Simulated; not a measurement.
Cell and atoms of liquid or glassy (it is in mid-quench) carbon (C₆₄): The frame is taken from the quench, at a set temperature of 2025 K (mean kinetic temperature of the ramp that ends there 2280 K), run with the CHGNet potential and a short-range wall. The volume is set by the preparation, not predicted. It is a model cell: composition and starting density were chosen by hand, and all elements were melted together. Levels lie close to the Fermi energy in this frame, and no moments were tried. The stretch lasted under a few ps.

```
CELL_PARAMETERS angstrom
      8.20283     0.00000     0.00000
      0.00000     8.20283     0.00000
      0.00000     0.00000     8.20283
ATOMIC_POSITIONS crystal
  C  0.31489 0.96740 0.34755
  C  0.18179 0.03308 0.86227
  C  0.71140 0.76377 0.53831
  C  0.99974 0.23745 0.35263
  C  0.79368 0.55552 0.16412
  C  0.45899 0.63328 0.47570
  C  0.23989 0.39451 0.61307
  C  0.79043 0.82696 0.80799
  C  0.39680 0.70664 0.63477
  C  0.87505 0.00322 0.99436
  C  0.32117 0.17398 0.14001
  C  0.66133 0.81773 0.70053
  C  0.19925 0.71086 0.27097
  C  0.53010 0.10190 0.46186
  C  0.84219 0.46100 0.89963
  C  0.03658 0.10611 0.24056
  C  0.90367 0.68246 0.36047
  C  0.96257 0.59587 0.11237
  C  0.50692 0.79598 0.75400
  C  0.01054 0.98959 0.89009
  C  0.60533 0.66995 0.43052
  C  0.24273 0.75756 0.69096
  C  0.75964 0.23147 0.53556
  C  0.38278 0.22537 0.96521
  C  0.41548 0.15240 0.54566
  C  0.33098 0.67875 0.11892
  C  0.68433 0.15198 0.39946
  C  0.20977 0.95394 0.01597
  C  0.54139 0.48684 0.01712
  C  0.20861 0.83913 0.39040
  C  0.43601 0.15923 0.72059
  C  0.10152 0.43058 0.70053
  C  0.14060 0.82573 0.56246
  C  0.26163 0.32380 0.23432
  C  0.83882 0.39447 0.75489
  C  0.00049 0.54413 0.94928
  C  0.21530 0.68491 0.85598
  C  0.04391 0.65356 0.24534
  C  0.11903 0.54713 0.82342
  C  0.28671 0.78162 0.98033
  C  0.74378 0.60604 0.31952
  C  0.32437 0.16063 0.84284
  C  0.37956 0.42985 0.27322
  C  0.60163 0.90601 0.03336
  C  0.26372 0.24197 0.51718
  C  0.57762 0.24961 0.79548
  C  0.88588 0.76755 0.50473
  C  0.87937 0.05416 0.17167
  C  0.75145 0.87717 0.97708
  C  0.70683 0.26077 0.69178
  C  0.59375 0.97862 0.19098
  C  0.49332 0.35608 0.91834
  C  0.95317 0.39383 0.64627
  C  0.35700 0.48235 0.46294
  C  0.46614 0.85335 0.92210
  C  0.72804 0.05896 0.25845
  C  0.98120 0.85122 0.59933
  C  0.89841 0.29516 0.50729
  C  0.44980 0.54333 0.14454
  C  0.93400 0.87068 0.75882
  C  0.48137 0.98294 0.35264
  C  0.16468 0.26782 0.36899
  C  0.21712 0.04209 0.16259
  C  0.71902 0.48158 0.03059
```

These are PBE, scalar-relativistic without spin-orbit coupling (plane waves to 420 eV, PAW) values and carry that method's errors. Sampling: one k-point at (1/4, 1/4, 1/4); Fermi-Dirac width 0.1 eV; no spin polarisation. One k-point is coarse where levels lie close to the Fermi energy, as here: forces can move by some tenths of an eV/Å on a denser mesh.

Task: What static pressure (without the ions' kinetic part) does the frame have on this sampling and cutoff?

Result: 11.16 GPa

Task: Give the forces on the atoms.

Result: 
```tsv
atom	Fx	Fy	Fz
C1	-2.85	-2.50	-2.44
C2	1.10	2.56	1.26
C3	-1.03	0.75	2.06
C4	1.12	0.19	3.35
C5	-0.47	-0.68	-2.13
C6	-6.82	-2.64	6.31
C7	3.21	-0.81	-5.83
C8	-5.60	0.41	3.29
C9	2.84	2.41	1.71
C10	0.66	-1.17	6.37
C11	-0.78	7.77	-3.48
C12	2.59	-2.64	-3.31
C13	1.20	0.99	-0.89
C14	8.50	-5.49	-9.78
C15	0.46	2.04	3.92
C16	-3.75	-0.55	-1.30
C17	0.12	-1.06	0.15
C18	-0.03	-2.01	-1.44
C19	-2.64	-0.59	1.71
C20	0.11	-1.74	-3.33
C21	8.87	0.77	-1.69
C22	-0.66	0.03	-3.86
C23	-4.42	-3.05	-2.37
C24	0.82	4.65	11.96
C25	-9.53	5.61	10.07
C26	0.18	-2.12	4.85
C27	-1.05	-0.85	4.07
C28	-1.09	-3.38	-2.22
C29	4.81	-3.40	-2.40
C30	0.98	-1.47	1.55
C31	2.03	1.73	-1.45
C32	3.40	3.63	-1.22
C33	4.31	-0.89	0.72
C34	2.25	-5.82	-1.58
C35	-7.27	-3.87	0.31
C36	-3.78	-1.75	1.08
C37	0.10	0.77	-5.26
C38	-2.28	0.88	2.52
C39	-0.52	1.17	5.36
C40	3.14	1.29	1.98
C41	2.02	1.61	-0.84
C42	-7.30	-7.35	-7.45
C43	-0.16	3.87	4.35
C44	-5.31	-1.41	0.51
C45	0.38	-0.75	-0.51
C46	-2.17	0.05	-3.44
C47	-6.46	-1.35	-3.45
C48	1.83	0.42	-2.35
C49	4.16	2.36	-5.10
C50	1.55	5.02	3.80
C51	-1.84	0.67	3.22
C52	1.03	-3.30	0.86
C53	2.21	-2.69	-4.80
C54	1.24	1.88	-3.08
C55	0.29	-2.52	-1.08
C56	1.64	0.93	-1.06
C57	1.99	1.53	2.73
C58	8.47	1.64	-3.21
C59	-6.53	3.91	1.85
C60	4.66	3.20	1.07
C61	-0.12	0.63	-4.91
C62	2.95	1.40	2.30
C63	-1.83	-0.44	3.34
C64	-0.91	1.53	-1.36
```
(forces in eV/Å)
